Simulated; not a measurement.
## A series of runs on a (001) slab of TaS2 (cut from a parent of space group no. 164; 6 atoms in the cell)

```
CELL_PARAMETERS angstrom
      3.30607     0.00000     0.00000
     -1.65304     2.86314     0.00000
      0.00000     0.00000    21.19910
ATOMIC_POSITIONS crystal
  Ta 0.00000 0.00000 0.35452
  Ta 0.00000 0.00000 0.64548
  S  0.66667 0.33333 0.28303
  S  0.33333 0.66667 0.42602
  S  0.66667 0.33333 0.57398
  S  0.33333 0.66667 0.71697
```

Base run A: LDA (PW92), PAW files made with PBE, self-consistent single point.

Its settings: kpoints.mp_grid.grid = 8 8 1; hamiltonian.xc = lda; hamiltonian.pseudopotentials = {kind: paw} (the program's default PAW files); scf.occupations.method = cold; scf.occupations.width = 0.1 eV.

The starting cell comes from a database of computed structures (which also holds hypothetical and non-ambient phases and stackings), without a prior relaxation at this level. The slab is cut from that crystal, and its faces are unrelaxed. Its lattice was rescaled in the plane by a random factor within 2.5 % of one. Spin polarisation is off.

Absolute energies have different zeros for different potentials, functionals, Hubbard and dispersion terms and are not compared across them.

```tsv
run	change	largest force (eV/Å)
A	base	0.310
B	hamiltonian.xc: lda → pbe [PBE]	0.840
C	hamiltonian.xc: lda → pbesol [PBEsol]	0.526
D	hamiltonian.xc: lda → rpbe [RPBE]	1.042
E	hamiltonian.xc: lda → revpbe [revPBE]	0.986
F	hamiltonian.xc: lda → blyp [BLYP]	1.207
G	hamiltonian.xc: lda → r2scan [r2SCAN]	0.555
```

Run D against A: The largest force goes from 0.310 to 1.042 eV/Å.

Run B against A: The largest force goes from 0.310 to 0.840 eV/Å.

Run E against A: The largest force goes from 0.310 to 0.986 eV/Å.

Keys are those of the program.
